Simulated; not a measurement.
**Be2C, response to strain**

Consider Be$_{2}$C (space group Fm-3m, No. 225; a = 4.328 Å). Axes: x, y, z lie along the cube axes.

Strains are applied to the cell and any free atomic positions relax; under biaxial strain the out-of-plane vector relaxes too.

Levels (PAW): PBE (420 eV, no spin-orbit coupling); PBEsol (420 eV, no SOC).

The base cell above is that of PBE; each level relaxes its own structures.

Notes on the quantities. energy relative to the base: free energy F.

```tsv
case	energy relative to the base, PBE	energy relative to the base, PBEsol
biaxial strain −2.79 %, plane normal [001], relaxed out of plane	+20 meV/atom	+20 meV/atom
biaxial strain −0.30 %, plane normal [001], relaxed out of plane	+0.2 meV/atom	+0.2 meV/atom
biaxial strain +0.19 %, plane normal [001], relaxed out of plane	+0.1 meV/atom	+0.1 meV/atom
biaxial strain +4.25 %, plane normal [111], relaxed out of plane	+36 meV/atom	+36 meV/atom
uniaxial strain ε_yy = −2.43 %	+7.4 meV/atom	+7.4 meV/atom
tensor shear ε_xy = −0.57 %	+0.6 meV/atom	+0.6 meV/atom
```

The two levels differ by at most about 0.7 meV/atom. They put the cases in the same order.

Whether these cells are dynamically stable was not tested.
